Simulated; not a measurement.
Start from SiC in the wurtzite structure (space group P6_3mc, No. 186).

SiC is taken in the hexagonal space group P6₃mc (No. 186), the wurtzite structure, Pearson symbol hP4. Conventional cell: a = 3.076 Å, b = 3.076 Å, c = 5.048 Å, α = 90.00°, β = 90.00°, γ = 120.00°. Si on 2b has 4 C at 1.883–1.897 Å (tetrahedral). C on 2b has 4 Si at 1.883–1.897 Å (tetrahedral). (Neighbours: up to the widest gap in distance over summed covalent radii, below 1.35, at either atom.)

Calculations: PBEsol, without spin-orbit coupling.

One change was made to it. Results:

The c/a ratio is still 1.641; the electron mass stays 0.26 mₑ along c, 0.43 mₑ across (at K); the valence-band top at Γ (three highest levels, from the VBM) remains 0.00, 0.00, -0.11 eV; the shortest interatomic distance is nearly the same (188.2 pm after the change, 188.3 pm before).

Problem. Which of these changes matches the shifts?
A. pressure 0.3 GPa
B. pressure 10 GPa
C. pressure 5 GPa

Solution. A, pressure 0.3 GPa. For comparison, the electron mass in the other runs: pressure 10 GPa gives 0.25 mₑ along c, 0.42 mₑ across (at K); pressure 5 GPa gives 0.26 mₑ along c, 0.42 mₑ across (at K).

Load acts through the strain it causes; cell and atoms are relaxed under it. Effective masses come from finite differences of ±0.01 Å⁻¹. Stability against distortions was not tested. Competing high-pressure phases were not computed.
